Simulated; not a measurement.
A 64-atom cell of Be on the C site in diamond, charge −1, off equilibrium (a step of a relaxation). All values below come from PBE, PAW (plane waves to 420 eV). 2×2×2 shifted k-points, spin-polarised from a moment of 1 μB. The relaxation began from the geometry relaxed at the charge before, with small random moves.

```
64
Lattice="7.143 0.000 0.000 0.000 7.143 0.000 0.000 0.000 7.143" Properties=species:S:1:pos:R:3 pbc="T T T"
Be     0.126    -0.174     0.096
C      0.017     1.802     1.782
C      0.942     1.010     0.926
C      0.900     2.700     2.687
C      1.789     0.007     1.763
C      1.794     1.802    -0.007
C      2.695     0.897     2.676
C      2.700     2.703     0.889
C      0.002    -0.005     3.554
C      0.007     1.771     5.357
C      0.911     0.876     4.448
C      0.911     2.689     6.244
C      1.810    -0.022     5.308
C      1.794     1.780     3.563
C      2.694     0.896     6.243
C      2.692     2.676     4.463
C     -0.002     3.587    -0.005
C     -0.009     5.347     1.776
C      0.895     4.478     0.891
C      0.893     6.250     2.650
C      1.788     3.579     1.778
C      1.810     5.347    -0.045
C      2.681     4.469     2.677
C      2.683     6.257     0.872
C      0.009     3.563     3.573
C      0.021     5.345     5.328
C      0.897     4.456     4.448
C      0.975     6.217     6.154
C      1.791     3.564     5.358
C      1.798     5.354     3.566
C      2.694     4.457     6.245
C      2.696     6.248     4.439
C      3.575    -0.001    -0.005
C      3.575     1.786     1.779
C      4.467     0.882     0.890
C      4.481     2.673     2.675
C      5.328    -0.022     1.796
C      5.380     1.770     0.005
C      6.260     0.887     2.670
C      6.261     2.682     0.891
C      3.586    -0.011     3.565
C      3.578     1.775     5.362
C      4.474     0.877     4.454
C      4.470     2.692     6.245
C      5.386    -0.009     5.366
C      5.367     1.775     3.565
C      6.187     0.975     6.157
C      6.274     2.684     4.455
C      3.585     3.570     0.005
C      3.576     5.348     1.782
C      4.450     4.454     0.889
C      4.452     6.248     2.685
C      5.368     3.568     1.791
C      5.332     5.349     0.014
C      6.257     4.457     2.681
C      6.144     6.228     0.922
C      3.579     3.563     3.576
C      3.588     5.356     5.355
C      4.477     4.460     4.467
C      4.460     6.241     6.245
C      5.355     3.562     5.356
C      5.368     5.346     3.566
C      6.259     4.486     6.258
C      6.268     6.242     4.462
```

### Question
Which atoms (counted from 1) feel the largest forces, and how much energy is released by the end of this relaxation?

### Answer

```tsv
atom	Fx	Fy	Fz	size (eV/Å)
Be1	-0.84	2.94	-0.47	3.09
C56	0.35	-1.67	0.94	1.95
C28	-0.06	-1.61	-0.67	1.74
C3	0.30	-1.43	0.13	1.46
C47	0.43	-0.72	1.19	1.46
C61	0.85	0.48	0.16	0.98
```
Relaxation lowers the energy by 0.54 eV.
